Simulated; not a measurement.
Data:

```
CuCl
1.0
    0.00000     2.71202     2.71202
    2.71202     0.00000     2.71202
    2.71202     2.71202     0.00000
Cu Cl
1 1
Cartesian
  0.00000   0.00000   0.00000
  1.35601   1.35601   1.35601
```

Method: PBE, rigid bands (plane waves, PAW, scalar-relativistic). Condition of this run: functional PBE, cell relaxed with it. Geometry: cell and atoms relaxed with PBE.

**Question.** Predict the electron conductivity mass (n e² τ/σ) at 300 K and light doping, by direction if it differs.

**Answer.** 0.25 mₑ.

**Question.** And the band gap?

**Answer.** 0.53 eV at this level; semilocal functionals usually fall short of the measured gap.

Rigid bands, one relaxation time for all states, no polarons. Spin-orbit coupling is left out; it splits the top of the valence band, which changes the hole mass and lowers the gap slightly. In CuCl this splitting is inverted (the twofold level lies above the fourfold one), because copper d states mix strongly into the band edge.
